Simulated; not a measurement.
Consider Mo in the bcc (W type) structure (space group Im-3m, No. 229; a = 3.161 Å; relaxed with 0.1 eV smearing). Axes: x, y, z lie along the cube axes.

Calculations: DFT with PBE, PAW potentials and a 420 eV plane-wave cutoff, no spin-orbit coupling.

Perturbation: biaxial strain +0.50 %, plane normal [001], relaxed out of plane (Cartesian); in-plane vectors clamped, the third vector and the atoms free.

**Question.** What does the calculation give for the energy relative to the base after the change?

**Answer.** The energy grows by 1.2 meV/atom.

**Question.** How does this affect the out-of-plane strain?

**Answer.** The out-of-plane strain amounts to -0.34 %.

No phonon test of stability was made. The final runs are not spin-polarised.
